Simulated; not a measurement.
Defect migration in MgF2 (Pnnm): Mg vacancy, charge state -2. These are PBE, PAW (plane waves to 420 eV) values and carry that method's errors.

Settings: 72 host sites, the relaxed PBE lattice (started as the CaCl2-type Pnnm form, but relaxed to almost equal a and b, so practically rutile), the Γ point alone, smearing 0.01 eV, spin-restricted, no image-charge correction. Energies are static. The charge state is imposed; whether it is stable for some Fermi level was not computed. Forms of the defect that were not tried may lie lower.

Barriers: single points on a 2×2×2 k-point mesh shifted by half a step at the bands' geometries.

A. one Mg atom jumps into the vacancy from a nearby Mg site; the atom moves 3.59 Å along (-0.49, -0.49, 0.49) of the unit cell; the moving atom starts with neighbours F at 1.88, 3 F at 2.03, 2 F at 2.06 Å and ends with F at 1.90, F at 2.00, 2 F at 2.03, 2 F at 2.08 Å; saddle order first order.
B. one Mg atom jumps into the vacancy from a nearby Mg site; the atom moves 2.94 Å along (0.00, 0.00, 0.95) of the unit cell; the moving atom starts with neighbours 2 F at 1.90, 2 F at 2.05, 2 F at 2.08 Å and ends with 2 F at 1.90, 2 F at 2.05, 2 F at 2.08 Å; saddle order first order.

Q: Order them by forward barrier (lowest first) at the level PBE, PAW.

A: B (1.22 eV), A (1.43 eV)
